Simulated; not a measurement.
Starting geometry of a relaxation of a model of amorphous silicon (Si120), as a machine-learned potential (CHGNet) and a short ab initio anneal left it, thermal displacements included (the thermostat lags, so the frame can be far hotter than the set 300 K). It is a model cell: composition and starting density were chosen by hand, and all elements were melted together.

```yaml
crystal:
  lattice:
    - [13.64881, 0.00000, 0.00000]
    - [0.00000, 13.64881, 0.00000]
    - [0.00000, 0.00000, 13.64881]
  atoms:
    - { symbol: Si, position: [0.45776, 0.53480, 0.31918] }
    - { symbol: Si, position: [0.88147, 0.18791, 0.65386] }
    - { symbol: Si, position: [0.46759, 0.81525, 0.76810] }
    - { symbol: Si, position: [0.43929, 0.84996, 0.06938] }
    - { symbol: Si, position: [0.70313, 0.24216, 0.58936] }
    - { symbol: Si, position: [0.12080, 0.25302, 0.10331] }
    - { symbol: Si, position: [0.01161, 0.95245, 0.41436] }
    - { symbol: Si, position: [0.18488, 0.25797, 0.39151] }
    - { symbol: Si, position: [0.00218, 0.78211, 0.62270] }
    - { symbol: Si, position: [0.70979, 0.37709, 0.75879] }
    - { symbol: Si, position: [0.33786, 0.03206, 0.27016] }
    - { symbol: Si, position: [0.19592, 0.74597, 0.97612] }
    - { symbol: Si, position: [0.30731, 0.29080, 0.26459] }
    - { symbol: Si, position: [0.54424, 0.27710, 0.04292] }
    - { symbol: Si, position: [0.21078, 0.63085, 0.10755] }
    - { symbol: Si, position: [0.22605, 0.36850, 0.02021] }
    - { symbol: Si, position: [0.80383, 0.34487, 0.17845] }
    - { symbol: Si, position: [0.03620, 0.07439, 0.28854] }
    - { symbol: Si, position: [0.32093, 0.75101, 0.85103] }
    - { symbol: Si, position: [0.48845, 0.68599, 0.55114] }
    - { symbol: Si, position: [0.31579, 0.31639, 0.87369] }
    - { symbol: Si, position: [0.98303, 0.45216, 0.32852] }
    - { symbol: Si, position: [0.76686, 0.07410, 0.13240] }
    - { symbol: Si, position: [0.95373, 0.95804, 0.85187] }
    - { symbol: Si, position: [0.32417, 0.50972, 0.05375] }
    - { symbol: Si, position: [0.49245, 0.98115, 0.80029] }
    - { symbol: Si, position: [0.68685, 0.95929, 0.02100] }
    - { symbol: Si, position: [0.79281, 0.77016, 0.76594] }
    - { symbol: Si, position: [0.67865, 0.65894, 0.79634] }
    - { symbol: Si, position: [0.13099, 0.88813, 0.53028] }
    - { symbol: Si, position: [0.27830, 0.87330, 0.29966] }
    - { symbol: Si, position: [0.22328, 0.00454, 0.95477] }
    - { symbol: Si, position: [0.73886, 0.52798, 0.54683] }
    - { symbol: Si, position: [0.14284, 0.52904, 0.32156] }
    - { symbol: Si, position: [0.47524, 0.51792, 0.94475] }
    - { symbol: Si, position: [0.98974, 0.63444, 0.53479] }
    - { symbol: Si, position: [0.99888, 0.20891, 0.39870] }
    - { symbol: Si, position: [0.37903, 0.23963, 0.08635] }
    - { symbol: Si, position: [0.81988, 0.28601, 0.95152] }
    - { symbol: Si, position: [0.87555, 0.03061, 0.68476] }
    - { symbol: Si, position: [0.56834, 0.09225, 0.99303] }
    - { symbol: Si, position: [0.48240, 0.76678, 0.92730] }
    - { symbol: Si, position: [0.48402, 0.03070, 0.47754] }
    - { symbol: Si, position: [0.60555, 0.87901, 0.14587] }
    - { symbol: Si, position: [0.59260, 0.48539, 0.46987] }
    - { symbol: Si, position: [0.09815, 0.39395, 0.90472] }
    - { symbol: Si, position: [0.87474, 0.95780, 0.51739] }
    - { symbol: Si, position: [0.62407, 0.11972, 0.82052] }
    - { symbol: Si, position: [0.79382, 0.22503, 0.78834] }
    - { symbol: Si, position: [0.23186, 0.76668, 0.46370] }
    - { symbol: Si, position: [0.40863, 0.53385, 0.49784] }
    - { symbol: Si, position: [0.90057, 0.73012, 0.98606] }
    - { symbol: Si, position: [0.33016, 0.74870, 0.16509] }
    - { symbol: Si, position: [0.22661, 0.52639, 0.48466] }
    - { symbol: Si, position: [0.40608, 0.14819, 0.59351] }
    - { symbol: Si, position: [0.50447, 0.77734, 0.40020] }
    - { symbol: Si, position: [0.23207, 0.17936, 0.80590] }
    - { symbol: Si, position: [0.39252, 0.96861, 0.95140] }
    - { symbol: Si, position: [0.38705, 0.90074, 0.44144] }
    - { symbol: Si, position: [0.96632, 0.29984, 0.23413] }
    - { symbol: Si, position: [0.57871, 0.73322, 0.67638] }
    - { symbol: Si, position: [0.66629, 0.86088, 0.59002] }
    - { symbol: Si, position: [0.76237, 0.52481, 0.72407] }
    - { symbol: Si, position: [0.84037, 0.57392, 0.02781] }
    - { symbol: Si, position: [0.15491, 0.61836, 0.62684] }
    - { symbol: Si, position: [0.83201, 0.80352, 0.59710] }
    - { symbol: Si, position: [0.74572, 0.45920, 0.92443] }
    - { symbol: Si, position: [0.35669, 0.28524, 0.52772] }
    - { symbol: Si, position: [0.81702, 0.87095, 0.91413] }
    - { symbol: Si, position: [0.44952, 0.26940, 0.35549] }
    - { symbol: Si, position: [0.98581, 0.29260, 0.99404] }
    - { symbol: Si, position: [0.53634, 0.39288, 0.74177] }
    - { symbol: Si, position: [0.61513, 0.43056, 0.02258] }
    - { symbol: Si, position: [0.20141, 0.12660, 0.25302] }
    - { symbol: Si, position: [0.00714, 0.39744, 0.50382] }
    - { symbol: Si, position: [0.71526, 0.23514, 0.07297] }
    - { symbol: Si, position: [0.55049, 0.21212, 0.70626] }
    - { symbol: Si, position: [0.68105, 0.45229, 0.18066] }
    - { symbol: Si, position: [0.29893, 0.59178, 0.76074] }
    - { symbol: Si, position: [0.64432, 0.84881, 0.35290] }
    - { symbol: Si, position: [0.48024, 0.68650, 0.23623] }
    - { symbol: Si, position: [0.02149, 0.23006, 0.55680] }
    - { symbol: Si, position: [0.50683, 0.10399, 0.33757] }
    - { symbol: Si, position: [0.78212, 0.73860, 0.31964] }
    - { symbol: Si, position: [0.23977, 0.30507, 0.68992] }
    - { symbol: Si, position: [0.97965, 0.92373, 0.03512] }
    - { symbol: Si, position: [0.76155, 0.61002, 0.19172] }
    - { symbol: Si, position: [0.73280, 0.28579, 0.32995] }
    - { symbol: Si, position: [0.42520, 0.06084, 0.10075] }
    - { symbol: Si, position: [0.71222, 0.99064, 0.71477] }
    - { symbol: Si, position: [0.18054, 0.89312, 0.82051] }
    - { symbol: Si, position: [0.74300, 0.11310, 0.29448] }
    - { symbol: Si, position: [0.17867, 0.33710, 0.53421] }
    - { symbol: Si, position: [0.81790, 0.66957, 0.48489] }
    - { symbol: Si, position: [0.60483, 0.66579, 0.95028] }
    - { symbol: Si, position: [0.72347, 0.98947, 0.42560] }
    - { symbol: Si, position: [0.13712, 0.15637, 0.95299] }
    - { symbol: Si, position: [0.39283, 0.44990, 0.80306] }
    - { symbol: Si, position: [0.34721, 0.79204, 0.58603] }
    - { symbol: Si, position: [0.08787, 0.68336, 0.39545] }
    - { symbol: Si, position: [0.48697, 0.25451, 0.85791] }
    - { symbol: Si, position: [0.79794, 0.36770, 0.48465] }
    - { symbol: Si, position: [0.49495, 0.39472, 0.57391] }
    - { symbol: Si, position: [0.96867, 0.81109, 0.32662] }
    - { symbol: Si, position: [0.34854, 0.06074, 0.73025] }
    - { symbol: Si, position: [0.11953, 0.90525, 0.22818] }
    - { symbol: Si, position: [0.01183, 0.53626, 0.94948] }
    - { symbol: Si, position: [0.29938, 0.46805, 0.23951] }
    - { symbol: Si, position: [0.63234, 0.71225, 0.13236] }
    - { symbol: Si, position: [0.25913, 0.93033, 0.65792] }
    - { symbol: Si, position: [0.14934, 0.89930, 0.05662] }
    - { symbol: Si, position: [0.63733, 0.05911, 0.56417] }
    - { symbol: Si, position: [0.96295, 0.10819, 0.95487] }
    - { symbol: Si, position: [0.58659, 0.39721, 0.31828] }
    - { symbol: Si, position: [0.05321, 0.70193, 0.91511] }
    - { symbol: Si, position: [0.16708, 0.44738, 0.75144] }
    - { symbol: Si, position: [0.03649, 0.80808, 0.78711] }
    - { symbol: Si, position: [0.01155, 0.49781, 0.64539] }
    - { symbol: Si, position: [0.94282, 0.05382, 0.12804] }
    - { symbol: Si, position: [0.92146, 0.56370, 0.78157] }
```

Level of theory: PBE, scalar-relativistic without spin-orbit coupling (plane waves to 420 eV, PAW). Sampling: the zone centre alone; Fermi-Dirac width 0.05 eV; no spin polarisation. The cell may change its shape at fixed volume.

Neighbours within Si-Si 2.72 Å count as bonded.

**Question.** What does the relaxation do?

**Answer.** The energy falls by 193 meV/atom in 41 steps, and the largest force component goes from 2.73 to 0.013 eV/Å. The calculation finished and met its thresholds. Stress components of up to 1.3 GPa stay. Mean coordination at one set of cut-offs (metal atoms count anions alone where O, N, F or Cl are present): Si 3.93 to 4.02. A later run seeded with moments lost them.

**Question.** Which 6 atoms move most, and how (Å, apart from the cell's own change and a common shift)?

**Answer.** 
| atom | dx | dy | dz |
|---|---|---|---|
| Si22 | 1.34 | -0.97 | 0.42 |
| Si106 | 0.81 | 1.33 | 0.01 |
| Si86 | -0.19 | -0.85 | 1.27 |
| Si11 | 1.23 | 0.12 | -0.60 |
| Si45 | 0.62 | -1.10 | -0.03 |
| Si74 | 1.07 | 0.15 | 0.18 |
